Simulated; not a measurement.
Consider C in the diamond structure (space group Fd-3m, No. 227; a = 3.572 Å). Axes: x, y, z lie along the cube axes.

Computed with DFT with PBE, PAW potentials and a 420 eV plane-wave cutoff, no spin-orbit coupling, earlier PAW set.

Strains are applied to the cell and any free atomic positions relax; under biaxial strain the out-of-plane vector relaxes too.

One change was made to it. Results:

```
quantity                base    after
-------------------  -------  -------
band gap             4.13 eV  3.64 eV
smallest direct gap  5.58 eV  4.73 eV
```

Which change produced these results?
A. strain tensor (xx, yy, zz, yz, xz, xy) = (+1.30, −0.58, +1.39, −0.64, −0.64, +0.30) %
B. biaxial strain −1.12 %, plane normal [110], relaxed out of plane
C. strain tensor (xx, yy, zz, yz, xz, xy) = (−1.72, +0.06, +0.36, −0.31, +1.67, −0.98) %

C, strain tensor (xx, yy, zz, yz, xz, xy) = (−1.72, +0.06, +0.36, −0.31, +1.67, −0.98) %. For comparison, the band gap in the other runs: strain tensor (xx, yy, zz, yz, xz, xy) = (+1.30, −0.58, +1.39, −0.64, −0.64, +0.30) % gives 3.59 eV; biaxial strain −1.12 %, plane normal [110], relaxed out of plane gives 3.99 eV.

Stability against distortions was not tested.
